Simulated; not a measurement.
Functionals compared on Cl on the 1x1 (101) surface of anatase TiO2 (cut with top plane O), one in a 2x1 cell, started at the site 'bridge O-O (span 2.8 Å)', in the program (plane waves, PAW). The structure was relaxed with PBE; the other rows are single points on it, each with its references at the same level. Cutoff 420 eV (500 eV for r2SCAN). The points keep PBE's geometry, so the relaxation of a polaron and the settling of charge on one site are left out.

Set-up: 37 atoms, 9.4 Å thick at the start under the adsorbate (thin: gaps and levels are the slab's own); mesh 3x4x1; 0.01 eV smearing; dipole correction on; 14 atoms held, the rest relaxed; no symmetry held; spin-polarised, ending with about 1.0 μB a cell; orders that need a larger cell were not tried, no spin-orbit, no U, no dispersion correction. At the end it is bonded to Ti. In PBE it is, or lies within 0.03 eV of, the lowest of the starts that converged. These notes are the PBE run's. r2SCAN: The program's check for a lower electronic state was not made. Adsorption energies are against ½ Cl2(g). A negative adsorption energy means that the adsorbate is more stable on the surface than in its reference.

```tsv
functional	adsorption energy (eV)	gap of the slab on its k-mesh (eV)	highest filled level below the top vacuum level (eV)	magnetic moment of the cell (μB)	rough cost of the single point
PBE	0.92	0.92	7.83	1.00	–
RPBE	1.05	0.94	7.75	1.00	around 9 core-minutes (rough)
r2SCAN	0.74	1.40	8.12	1.00	around 21 core-minutes (rough)
```

The program is a quantum-chemistry and plane-wave code.
